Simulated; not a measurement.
Data:

```
CdO
1.0
    0.00000     2.34516     2.34516
    2.34516     0.00000     2.34516
    2.34516     2.34516     0.00000
Cd O
1 1
Cartesian
  0.00000   0.00000   0.00000
  2.34516   2.34516   2.34516
```

Calculation: PBEsol with spin-orbit coupling, rigid bands (plane waves, PAW). Condition of this run: spin-orbit coupling switched on. Cell: cell and atoms relaxed with PBEsol.

### Question
Is this a good metal at this level?

### Answer
No gap shows at this level, but r2SCAN opens one on the same cell, so the missing gap may be the functional's error (that test had no spin-orbit coupling). N(E_F) = 0.105 states/eV a cell at 300 K and the Drude plasma energy along the best axis is 0.94 eV, against 9 to 13 eV for Cu, Ag and Al at such levels.
